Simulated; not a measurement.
# GaCuSe2, response to strain

Start from GaCuSe2 in the chalcopyrite structure (space group I-42d, No. 122; a = 5.570 Å, c = 11.075 Å). Axes: x, y, z lie along a, b, c of the conventional cell.

Strains are applied to the cell and any free atomic positions relax; under biaxial strain the out-of-plane vector relaxes too.

Level of theory: PBEsol (PAW; 420 eV plane waves; no SOC).

Notes on the quantities. energy relative to the base: free energy F.

```csv
"biaxial strain, plane normal [001], relaxed out of plane (%)",energy relative to the base (meV/atom)
-3,10.9
-2.25,6.0
-1.5,2.6
-0.75,?
0,0.0
```

Fit ΔE = Aε² + Bε³ (ε in %) to the rows shown and predict the withheld row.

Least squares on the printed values gives A = 1.10 and B = -0.036 meV/atom (largest residual 0.0 meV/atom); this predicts 0.6 meV/atom, and the run gives 0.6 meV/atom, in agreement.

No phonon test of stability was made. The final runs are not spin-polarised.
